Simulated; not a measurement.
The parent structure is TaC in the rock salt structure (space group Fm-3m, No. 225; a = 4.463 Å).

Computed with r2SCAN, no spin-orbit coupling, earlier PAW set.

For the base:

The lattice parameter a is 4.463 Å and the band gap comes out as zero.

Modification: full substitution Ta → W, then cell and atoms are relaxed.

Question: What happens to the lattice parameter a?

Answer: The lattice parameter a falls by 0.098 Å to 4.365 Å.

Question: What happens to the band gap?

Answer: The band gap remains zero.

Stability against distortions was not tested. For WC in this form, whether it has been made was not checked. All final runs are without spin polarisation. An odd electron count without spin: TaC.
